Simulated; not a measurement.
Output of an unnamed-code run (abridged):

```
Pseudopotentials: kind: paw
Pseudopotential: Si, paw, valence charge 4
Pseudopotential: W, paw, valence charge 14
Crystal: 3 atoms, lattice volume = 39.979 Å³
Basis set: ecut = 420 eV, 769 PW (Γ), exchange–correlation on 64×64×64 points (8 copies of the dense FFT grid, shifted against one another)
Bands: 15, of which v1, the nominal top of the filled ones, is band 11 counted from 1 (10 counted from 0)
Symmetry: 8 space group operations
Space group: I4mm (ITA 107), of the structure as read, at distance tolerance 3.4e-5 Å
k-points: 163 of 1728 (time reversal used)
Initial density: superposition of atomic densities (neutral atoms: chi_scale 0, normalization atom), corrected by the library's trained network
Initial wavefunctions: pseudopotential atomic-orbital guess
Eigensolver: davidson
Functional: x = pbe(κ = 0.804, μ = 0.2195149727645171), c = pbe(β = 0.06672455060314922)
SCF iter   1: F=—  HF=-11657.431149 eV  |F-HF|=—  |Δ(HF+E_count)|=         —  Δρ=3.53e-3  dr2=2.64e-3  ethr=1.77e-3  ⟨swp⟩=5.1  Hψ=14154  notcnv=0
all-band conjugate gradients solve this SCF's bands
preconditioner: auto → Kerker (q_TF=auto, 2.470 Å⁻¹)
SCF iter   2: F=—  HF=-11657.431307 eV  |F-HF|=—  |Δ(HF+E_count)|=   1.58e-4  Δρ=2.04e-3  dr2=1.06e-3  ethr=1.20e-5  ⟨swp⟩=1.0  Hψ=3752  notcnv=0
SCF iter   3: F=—  HF=-11657.431301 eV  |F-HF|=—  |Δ(HF+E_count)|=   5.96e-6  Δρ=2.05e-4  dr2=1.76e-5  ethr=4.82e-6  ⟨swp⟩=2.1  Hψ=3392  notcnv=0
SCF iter   4: F=—  HF=-11657.431300 eV  |F-HF|=—  |Δ(HF+E_count)|=   8.14e-7  Δρ=7.31e-5  dr2=1.61e-6  ethr=8.01e-8  ⟨swp⟩=2.2  Hψ=3492  notcnv=0
SCF iter   5: F=—  HF=-11657.431300 eV  |F-HF|=—  |Δ(HF+E_count)|=   1.10e-7  Δρ=1.84e-5  dr2=1.68e-7  ethr=7.32e-9  ⟨swp⟩=2.2  Hψ=3560  notcnv=0
SCF iter   6: F=-11657.431300 eV  HF=-11657.431300 eV  |F-HF|=8.73e-9  |Δ(HF+E_count)|=   2.51e-8  Δρ=3.99e-6  dr2=1.19e-8  ethr=4.55e-10  ⟨swp⟩=4.4  Hψ=8379  notcnv=0
SCF 1 converged in 6 iterations: F = -11657.431300 eV  dr2 = 1.19e-8
SCF converged after 6 iterations
Free energy (F): -11657.431300 eV
Harris-Foulkes:  -11657.431300 eV  (|F-HF|=8.73e-9)
Internal energy: -11657.430359 eV  (E = F + TS)
E sigma→0 (E₀):  -11657.430829 eV
Entropy (-TS):   -0.000941 eV (-0.314 meV/atom)
Fermi energy:    17.010273 eV
--- Per-component energies (eV) ---
  E_band       = -75.775085
  E_kinetic    = 542.616839
  E_local      = -935.838780  (includes V_loc(G=0)·N_el)
  E_nonlocal   = 50.833888
  E_hartree    = 368.303643
  E_xc         = -382.463983
  E_vxc        = -339.297880  (∫ρ·V_xc dr)
  E_paw        = -9588.444676  (= ΣΔE_a)
  E_vpaw       = -130.699344  (= ΣTr[D̂ρ^β])
  E_aug_tail   = -0.000057  (compensation charges beyond the density's cutoff)
  E_ewald      = -1712.437232
  E_smearing   = -0.000941  (= −TS)
  E_closure    = 0.000000  (closes the sum)
  Σ components = -11657.431300   (vs F -11657.431300, Δ=0.00e0)
--- Forces (eV/Å), atoms counted from 1 ---
  atom   1  Si     0.00000000    -0.00000000    -0.57295764
  atom   2  Si    -0.00000000     0.00000000     0.17496919
  atom   3  W     -0.00000000     0.00000000     0.39798332
  max |Σ_I F_I| component: 5.12e-6 eV/Å
--- Stress (GPa, compression-positive) ---
        5.453210       0.000000       0.000000
        0.000000       5.453210       0.000000
        0.000000       0.000000       6.115666
  P = ⅓ Tr σ = 5.6740 GPa (56.740 kbar)
  The stress holds the Pulay correction. Without it, at fixed plane waves, as pw.x and ABINIT print it: P = 5.6245 GPa
--- Band table (eV; the first three rows and the last of 163) ---
  k-point 0: bands = ["-56.7923", "-21.1189", "-21.0634", "-21.0634", "2.7712", "10.1126", "13.2285", "13.6549", "14.0328", "14.0328", "17.6625", "19.6941", "19.7582", "20.2450", "20.2450"]
  k-point 1: bands = ["-56.7912", "-21.1160", "-21.0783", "-21.0765", "2.9970", "10.3196", "12.5789", "13.4686", "13.7153", "14.6862", "16.6461", "19.4598", "20.3808", "20.4157", "20.4300"]
  k-point 2: bands = ["-56.7882", "-21.1176", "-21.1121", "-21.1082", "3.6525", "10.8412", "11.8687", "12.3661", "13.8999", "14.8877", "15.1485", "19.5219", "20.7286", "20.7971", "21.1296"]
  k-point 162: bands = ["-56.7921", "-21.1375", "-21.0647", "-21.0647", "4.9761", "6.0193", "13.1099", "14.2347", "16.0549", "16.0549", "16.4827", "16.4827", "17.8499", "21.4291", "22.0815"]
```

The structure:

```
CELL_PARAMETERS angstrom
     -1.60018     1.60018     3.90326
      1.60018    -1.60018     3.90326
      1.60018     1.60018    -3.90326
ATOMIC_POSITIONS crystal
  Si 0.67141 0.67141 0.00000
  Si 0.33500 0.33500 0.00000
  W  0.00000 0.00000 0.00000
```

Q: What input produced this log?

A: Other spellings and defaults could give the same log, and not every line can be read from it. The input that was run (DFT, PBE, plane waves, default PAW files):

Unnamed-code input:
```yaml
crystal:
  lattice:
    - [-1.60018500, 1.60018500, 3.90325500]
    - [1.60018500, -1.60018500, 3.90325500]
    - [1.60018500, 1.60018500, -3.90325500]
  atoms:
    - { symbol: Si, position: [0.67140500, 0.67140500, 0.00000000] }
    - { symbol: Si, position: [0.33500000, 0.33500000, 0.00000000] }
    - { symbol: W, position: [0.00000000, 0.00000000, 0.00000000] }
basis:
  ecutwfc: 420.0 eV
kpoints:
  mp_grid: { grid: [12, 12, 12] }
hamiltonian:
  xc: pbe
  pseudopotentials: { kind: paw }
scf:
  occupations: { method: gaussian, width: 0.1 eV }
output:
  forces: true
  eigenvalues: true
  stress: true
```

The starting cell has typed, rounded lattice constants, without a prior relaxation at this level. Its lattice was rescaled by up to half a per cent. One atom was moved a little off its site on purpose. Spin-orbit coupling is off. Spin polarisation is off. With a pressure of about 6 GPa the cell is away from its equilibrium volume at this level. The unnamed code's pressure includes its estimate of the finite-basis (Pulay) stress.

The unnamed code is an electronic-structure program.
